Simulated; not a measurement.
Method: PBE (plane waves to 420 eV, PAW).

Host crystal: monoclinic ZrO2, with a band gap (PBE, scalar-relativistic without spin-orbit coupling).

Plane-averaged electrostatic potential energy along the normal, in eV from the highest filled level, for Ag on the 1x1 (100) surface of monoclinic ZrO2 (cut with top plane 2 O), one in a 1x1 cell, started at the site 'bridge O-O (span 5.4 Å)':

(z (Å), V (eV)): (5.51, 5.05); (5.80, 5.05); (6.09, 5.05); (6.38, 5.05); (6.67, 5.05); (6.96, 5.04); (7.25, 5.04); (7.54, 5.04); (7.83, 5.03); (8.12, 5.00); (8.41, 4.92); (8.70, 4.70); (8.99, 4.13); (9.28, 1.92); (9.57, -1.33); (9.86, -3.85); (10.15, -5.76); (10.44, -8.07); (10.73, -10.64); (11.02, -11.37); (11.31, -10.61); (11.60, -8.25); (11.89, -7.47); (12.18, -7.62); (12.47, -9.44); (12.76, -11.37); (13.05, -11.37); (13.34, -9.77); (13.63, -7.09); (13.92, -4.88); (14.21, -3.69); (14.50, -3.72); (14.79, -3.69); (15.08, -4.89); (15.37, -7.09); (15.66, -9.78); (15.95, -11.28); (16.24, -10.97); (16.53, -9.16); (16.82, -7.80); (17.11, -7.73); (17.40, -8.03); (17.69, -10.02); (17.98, -11.04); (18.27, -10.87); (18.56, -8.34); (18.85, -5.90); (19.14, -4.45); (19.43, -3.36); (19.72, -1.73); (20.01, -0.10); (20.30, 0.25); (20.59, 0.96); (20.88, 2.16); (21.17, 3.37); (21.46, 3.97); (21.75, 4.19); (22.04, 4.30); (22.33, 4.35); (22.62, 4.37); (22.91, 4.38); (23.20, 4.39); (23.49, 4.39); (23.78, 4.39); (24.07, 4.39); (24.36, 4.39); (24.65, 4.39)

Set-up: 25 atoms, 9.4 Å thick at the start under the adsorbate (thin: gaps and levels are the slab's own); mesh 4x4x1; 0.01 eV smearing; dipole correction on; 12 atoms held, the rest relaxed; no symmetry held; spin-polarised, ending with about 1.0 μB a cell; orders that need a larger cell were not tried, no spin-orbit, no U, no dispersion correction. At the end it is bonded to O + 4 Zr. In PBE it is, or lies within 0.03 eV of, the lowest of the starts that converged.

Q: The surface cell has an area of 28.19 Å². What dipole along the normal does the step between the two vacuum levels imply?

A: the top vacuum level lies 0.65 eV below the bottom one; p = −ε₀ A ΔV (ε₀ = 0.005526 e/(V·Å)) gives 0.10 e·Å a cell.
